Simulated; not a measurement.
**Note on Nb wires along [100]**

Levels: PBE (plane waves to 420 eV, PAW). Each body is periodic along its axis alone, with about 11 Å of vacuum beside it. Idealised models, cut from the bulk lattice. Each keeps the symmetry and period of its start, and lower forms weren't sought. No spin–orbit coupling.

| atoms a period | period (Å) | width (Å) | energy over the bulk (meV/atom) | ideal conductance (e²/h) |
|---|---|---|---|---|
| 5 | 3.14 | 4.1 | 2209 | – |
| 9 | 3.11 | 6.2 | 1281 | 26 |
| 21 | 3.21 | 10.1 | 871 | – |

The energy over the bulk goes from 2209 to 871 meV/atom as the share of surface atoms falls. Spread over a cylinder 2.5 Å wider than the nuclei (energy × atoms / period / circumference), it is a surface energy of 2.7 J/m² for the thinnest wire and 2.3 J/m² for the thickest; edges and the choice of radius enter both.
